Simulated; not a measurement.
A set of related cells and their work function (top / bottom face where they differ).

Cell A: a slab of W (bcc, Im-3m) cut along (110), 60 atoms, rectangular cell of 9.55 × 9.00 Å (86.0 Å²), symmetry Cmmm within 0.02 Å, 8.9 Å thick under 16 Å of vacuum, in-plane vectors held at the crystal's; planes from bottom to top: W12 × 5; all atoms within 0.5 Å of the crystal's sites, so no reconstruction; spin state with PBE: run without spin, k-point mesh 4×4×1.
```
CELL_PARAMETERS angstrom
      9.55111     0.00000     0.00000
      0.00000     9.00487     0.00000
      0.00000     0.00000    25.00487
ATOMIC_POSITIONS crystal
  W  0.00000 0.00000 0.32299
  W  0.16667 0.25000 0.32299
  W  0.16667 0.00000 0.40974
  W  0.00000 0.25000 0.40974
  W  0.00000 0.00000 0.50000
  W  0.16667 0.25000 0.50000
  W  0.16667 0.00000 0.59026
  W  0.00000 0.25000 0.59026
  W  0.00000 0.00000 0.67701
  W  0.16667 0.25000 0.67701
  W  0.00000 0.50000 0.32299
  W  0.16667 0.75000 0.32299
  W  0.16667 0.50000 0.40974
  W  0.00000 0.75000 0.40974
  W  0.00000 0.50000 0.50000
  W  0.16667 0.75000 0.50000
  W  0.16667 0.50000 0.59026
  W  0.00000 0.75000 0.59026
  W  0.00000 0.50000 0.67701
  W  0.16667 0.75000 0.67701
  W  0.33333 0.00000 0.32299
  W  0.50000 0.25000 0.32299
  W  0.50000 0.00000 0.40974
  W  0.33333 0.25000 0.40974
  W  0.33333 0.00000 0.50000
  W  0.50000 0.25000 0.50000
  W  0.50000 0.00000 0.59026
  W  0.33333 0.25000 0.59026
  W  0.33333 0.00000 0.67701
  W  0.50000 0.25000 0.67701
  W  0.33333 0.50000 0.32299
  W  0.50000 0.75000 0.32299
  W  0.50000 0.50000 0.40974
  W  0.33333 0.75000 0.40974
  W  0.33333 0.50000 0.50000
  W  0.50000 0.75000 0.50000
  W  0.50000 0.50000 0.59026
  W  0.33333 0.75000 0.59026
  W  0.33333 0.50000 0.67701
  W  0.50000 0.75000 0.67701
  W  0.66667 0.00000 0.32299
  W  0.83333 0.25000 0.32299
  W  0.83333 0.00000 0.40974
  W  0.66667 0.25000 0.40974
  W  0.66667 0.00000 0.50000
  W  0.83333 0.25000 0.50000
  W  0.83333 0.00000 0.59026
  W  0.66667 0.25000 0.59026
  W  0.66667 0.00000 0.67701
  W  0.83333 0.25000 0.67701
  W  0.66667 0.50000 0.32299
  W  0.83333 0.75000 0.32299
  W  0.83333 0.50000 0.40974
  W  0.66667 0.75000 0.40974
  W  0.66667 0.50000 0.50000
  W  0.83333 0.75000 0.50000
  W  0.83333 0.50000 0.59026
  W  0.66667 0.75000 0.59026
  W  0.66667 0.50000 0.67701
  W  0.83333 0.75000 0.67701
```

Cell B: a slab of W (bcc, Im-3m) cut along (110), 60 atoms, rectangular cell of 9.55 × 9.00 Å (86.0 Å²), symmetry Pmm2 within 0.02 Å, 9.0 Å thick under 16 Å of vacuum, in-plane vectors held at the crystal's; planes from bottom to top: W12 × 4 | TiW11; added, foreign or displaced atoms, within the planes: Ti bound to 6 W at 2.80 Å; spin state with PBE: run without spin, k-point mesh 4×4×1.
```
CELL_PARAMETERS angstrom
      9.55111     0.00000     0.00000
      0.00000     9.00487     0.00000
      0.00000     0.00000    25.00487
ATOMIC_POSITIONS crystal
  W  0.00000 0.00000 0.32312
  W  0.16671 0.24977 0.32292
  W  0.16653 0.00000 0.40981
  W  0.00000 0.25002 0.40981
  W  0.00000 0.00000 0.49995
  W  0.16643 0.25018 0.49990
  W  0.16668 0.00000 0.59012
  W  0.00000 0.24799 0.59091
  Ti 0.00000 0.00000 0.68252
  W  0.16966 0.25337 0.67645
  W  0.00000 0.50000 0.32295
  W  0.16671 0.75023 0.32292
  W  0.16663 0.50000 0.40960
  W  0.00000 0.74998 0.40981
  W  0.00000 0.50000 0.50019
  W  0.16643 0.74982 0.49990
  W  0.16620 0.50000 0.58974
  W  0.00000 0.75201 0.59091
  W  0.00000 0.50000 0.67704
  W  0.16966 0.74663 0.67645
  W  0.33374 0.00000 0.32296
  W  0.50000 0.25025 0.32281
  W  0.50000 0.00000 0.40956
  W  0.33326 0.24972 0.40984
  W  0.33301 0.00000 0.50035
  W  0.50000 0.24991 0.49978
  W  0.50000 0.00000 0.59008
  W  0.33329 0.25055 0.59013
  W  0.33183 0.00000 0.67666
  W  0.50000 0.24919 0.67677
  W  0.33312 0.50000 0.32311
  W  0.50000 0.74975 0.32281
  W  0.50000 0.50000 0.40957
  W  0.33326 0.75028 0.40984
  W  0.33324 0.50000 0.49979
  W  0.50000 0.75009 0.49978
  W  0.50000 0.50000 0.58983
  W  0.33329 0.74945 0.59013
  W  0.33486 0.50000 0.67691
  W  0.50000 0.75081 0.67677
  W  0.66626 0.00000 0.32296
  W  0.83329 0.24977 0.32292
  W  0.83347 0.00000 0.40981
  W  0.66674 0.24972 0.40984
  W  0.66699 0.00000 0.50035
  W  0.83357 0.25018 0.49990
  W  0.83332 0.00000 0.59012
  W  0.66671 0.25055 0.59013
  W  0.66817 0.00000 0.67666
  W  0.83034 0.25337 0.67645
  W  0.66688 0.50000 0.32311
  W  0.83329 0.75023 0.32292
  W  0.83337 0.50000 0.40960
  W  0.66674 0.75028 0.40984
  W  0.66676 0.50000 0.49979
  W  0.83357 0.74982 0.49990
  W  0.83380 0.50000 0.58974
  W  0.66671 0.74945 0.59013
  W  0.66514 0.50000 0.67691
  W  0.83034 0.74663 0.67645
```

All numbers come from an electronic-structure code, plane waves with PAW, the program's default PAW set, cutoff 420 eV, 500 eV for r2SCAN. The structures are at rest with PBE, within the held lattices; other levels are single points on them. Neutral cells; Fermi-Dirac smearing of at most 0.10 eV in the solids, energies taken to zero width. The lattices are those relaxed with PBE, so at other levels the solids can be strained, which adds to the spread. Larger cells are relaxed from a start prepared with the learned potential CHGNet, on a coarser mesh till forces fall under 0.03 eV/Å, which some starts already meet. Cells are local rest points, mostly with their start's symmetry. Spin-orbit coupling is left out. No correction for cell size. A dispersion term ran beside these levels; it doesn't touch the electrons. Vacuum level less Fermi level; the slabs are metallic.

Q: Predict the work function (top / bottom face where they differ) (eV) of each cell with r2SCAN.

A: 
```
cell       r2SCAN
----  -----------
A            4.84
B     4.80 / 4.85
```

With r2SCAN the top face's value differs by no more than 0.04 eV between the cells.

Q: How do the other levels compare?

A: 
```csv
system,PBE
A,4.77
B,4.73 / 4.78
```

With PBE the top face's value differs by no more than 0.04 eV between the cells.
